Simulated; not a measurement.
Junctions of Si and ZnS (110), zinc blende type, 7/7 superlattices on the lattice of Si with an added in-plane strain; offsets are ZnS less Si, HSE06 edges on the PBE line-up. Strains without a usable line-up are left out.

Methods: PBE (plane waves to 420 eV, PAW); HSE06 (plane waves to 420 eV, PAW). Geometries and values that name no level are of the first. No spin–orbit coupling; PBE gaps are too small against experiment. HSE06 ran on meshes of its own (5×4×5); its edges and gaps are taken over the mesh and over extra points off it, mostly where PBE has its edges.

| lattice | added strain (%) | valence offset (eV) |
|---|---|---|
| Si | -2 | -1.79 |
| Si | -1 | -1.75 |
| Si | 0 | -1.70 |
| Si | 1 | -1.70 |
| Si | 2 | -1.71 |
| Si | 3 | -1.71 |

Does y = a + b x describe these rows, with x the second column and y the third?

Poorly. Fitted to all rows but the one at x = 1, it gives a = -1.738 and b = 0.0142 and misses them by 0.021 (root mean square), 23 % of their range.
